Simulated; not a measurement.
We look at the surface energy of the Pt(111) slab, the mean of its two faces. Reaction: 26 Pt (fcc) → cell A.

A: a slab of Pt (fcc, Fm-3m) cut along (111), 26 atoms, hexagonal cell of 2.81 Å (6.8 Å²), symmetry P-3m1 within 0.02 Å, 57.3 Å thick under 16 Å of vacuum, in-plane vectors held at the crystal's; planes from bottom to top: Pt × 26; all atoms within 0.5 Å of the crystal's sites, in a cell too small to show a reconstruction; spin state with PBE: run without spin.

The program with PAW potentials; structures come from PBE relaxations, nuclei static, no net charge. The program runs with its default PAW set. Other levels take these structures. The lattices are those relaxed with PBE, so at other levels the solids can be strained, which adds to the spread. Larger cells are relaxed from a start prepared with the learned potential CHGNet till forces fall under 0.03 eV/Å, which some starts already meet. A dispersion term (D3(BJ), or D4 for r2SCAN) was computed beside these levels and is taken off wherever the name lacks it. Spin-orbit coupling is left out.

Measured surface energy, not of this face alone: 2.49 J/m² (liquid surface tension extrapolated to 0 K by a phenomenological method; average over faces; as tabulated in Patra and co-workers, 2017, arXiv:1702.08515). It is no value for one ideal face, so it sets the scale and ranks no level.

**Question.** What do the levels (PBE, RPBE, r2SCAN) give beside the measured value?

**Answer.** 
```
Level   computed (J/m²)  computed less measured
------  ---------------  ----------------------
PBE                1.53                   -0.96
RPBE               1.27                   -1.22
r2SCAN             1.77                   -0.72
```

The levels shown span 0.50 J/m², from RPBE (1.27) to r2SCAN (1.77).
